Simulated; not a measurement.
Take KCl in the rock salt structure (space group Fm-3m, No. 225; a = 6.3814 Å) as the base. Axes: x, y, z lie along the cube axes.

Level of theory: PBE, PAW, 420 eV (without spin-orbit coupling).

For the base:

```
Item                    Value
-------------  --------------
Band gap              5.05 eV
Gap character     direct at Γ
Electron mass  0.45 mₑ (at Γ)
```

One thing is altered: biaxial strain +1.50 %, plane normal [001], relaxed out of plane (Cartesian); in-plane vectors clamped, the third vector and the atoms free.

### Question
What does the calculation give for the band gap after the change?

### Answer
The band gap drops by 0.09 eV to 4.96 eV.

### Question
Predict the new energy relative to the base.

### Answer
The energy increases by 1.7 meV/atom.

### Question
Predict the new gap character.

### Answer
The gap character remains direct at Γ.

### Question
Estimate the effect on the electron mass.

### Answer
The electron mass changes from 0.45 mₑ (at Γ) to 0.46 mₑ (at Γ).

### Question
Estimate the effect on the ratio −ε⊥/ε∥.

### Answer
The ratio −ε⊥/ε∥ amounts to 0.34.

Masses are band curvatures over ±0.01 Å⁻¹ around the edge. Whether these cells are dynamically stable was not tested. Labels are those of the standard path for the cell's own space group.
